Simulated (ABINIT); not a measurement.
**σxx against uniaxial strain in rock-salt MgO (space group 225): C11 (ABINIT, PBE)**

```xyz
2
Lattice="0.0000 2.1264 2.1264 2.0945 0.0000 2.1264 2.0945 2.1264 0.0000" Properties=species:S:1:pos:R:3 pbc="T T T"
Mg     0.0000     0.0000     0.0000
O      2.0945     2.1264     2.1264
```

Method: PBE, norm-conserving pseudopotentials (PseudoDojo nc-sr-05 PBE standard) (plane waves; ABINIT). Settings: pseudos = [Mg.upf, O.upf]; ecut = 110 Ry; occopt = 3; tsmear = 0.00036749 Ha; ngkpt = 16 16 16; nshiftk = 1; shiftk = 0 0 0; potentials = PseudoDojo nc-sr-05 PBE standard; nband = 13; kptopt = 1; nstep = 100; tolvrs = 1e-10. The cell above is the first row's. The rows stretch one cube axis (x) by the strain ε and hold the other two. Stress is positive in tension. In all rows fractional positions and the k mesh are held.

| ε (%) | σxx (GPa) |
|---|---|
| -1.5 | ? |
| -1.0 | -2.86 |
| -0.5 | -1.38 |
| 0.0 | 0.01 |
| 0.5 | 1.31 |
| 1.0 | 2.53 |
| 1.5 | 3.67 |
| 2.0 | 4.75 |

Using a parabola, estimate the missing σxx at ε = -1.5 from the other rows, showing the fit.

Least squares gives σxx = 0.003 + 2.6945·ε - 0.1624·ε². Residuals (row less fit): -0.006, 0.005, 0.007, 0.000, -0.005, -0.009, 0.008; standard error 0.008 (degrees of freedom: 4). The slope at ε = 0, 2.6945 GPa per cent, gives C11 ≈ 100 × 2.6945 = 269 GPa, for the static lattice. At the withheld row, σxx = 0.003 + 2.6945 × (-1.5) - 0.1624 × (-1.5)² = -4.404 GPa. The calculation gives -4.42 GPa, 0.016 GPa below the prediction (0.2 % of the range of σxx in the table). The row lies outside the fitted rows, so this is an extrapolation. From the scatter of the fitted rows alone, a prediction at this place has a standard error of 0.016 GPa, so the miss is 1.0 times that.

Carrying the step between the two nearest rows on in a straight line would have given -4.34, off by 0.08; series whose last step already gives the withheld value aren't shown. The reference cell has the volume at which an earlier scan in this program and functional put its minimum by a fit. The runs keep the symmetry of the cell, so they don't test it for distortions. The unstrained cell stands at a pressure of -0.01 GPa, and the constants belong to that pressure. By symmetry this strain leaves no force on the atoms; the largest in the rows is 0.000 eV/Å. Cutoffs and mesh are single choices, not tested for convergence of this quantity. Series with a scatter that would blur these digits, or in which a gap closes, are not shown. Strain series were run only where this level's volume lies within 10 % of a first guess from the measured size.
